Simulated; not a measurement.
**What biaxial strain +1.05 %, plane normal [110], relaxed out of plane does to HfV2**

The reference is HfV2 in the cubic Laves (MgCu2 type) structure (space group Fd-3m, No. 227; a = 7.219 Å). Axes: x, y, z lie along the cube axes.

Modification: tensile biaxial strain of 1.05 % in the plane normal to [110], as in epitaxy on a mismatched substrate; the out-of-plane cell vector and the atoms relax.

Calculations: PBEsol (plane waves to 420 eV, PAW, scalar-relativistic without spin-orbit coupling). Γ-centred 11×11×11 mesh, Fermi–Dirac width 0.05 eV.

The space group changes from Fd-3m (No. 227) to Imma (No. 74) and the shortest interatomic distance shrinks by 0.0485 Å to 2.504 Å. The energy stays essentially unchanged and the pressure (mean of the normal stresses, compression positive) goes from zero to -0.2 GPa. The band gap stays zero and the out-of-plane strain is -1.90 % (rough). The mean in-plane stress (compression positive) is -0.2 GPa (rough).

Final structure (turned so that z lies along the plane normal):

```xyz
6
Lattice="0.0000 0.0000 -5.0078 -2.5792 3.6475 -2.5039 2.5792 3.6475 -2.5039" Properties=species:S:1:pos:R:3 pbc="T T T"
Hf     0.0000     7.2909    -5.0078
Hf     0.0000     1.8280    -2.5039
V      0.0000     4.5594    -3.7558
V     -1.2896     2.7357    -5.0078
V      0.0000     4.5594    -6.2597
V      1.2896     2.7357    -5.0078
```

A biaxial case was relaxed in a doubled cell and then solved in the primitive one. Without a gap, meshes like the base's 11×11×11 leave anisotropic stresses uncertain by several tenths of a GPa, and small strain energies with them. Stability against distortions was not tested. Seeded moments were not kept for the base. All final runs are without spin polarisation.

The program is a quantum-chemistry and plane-wave code.
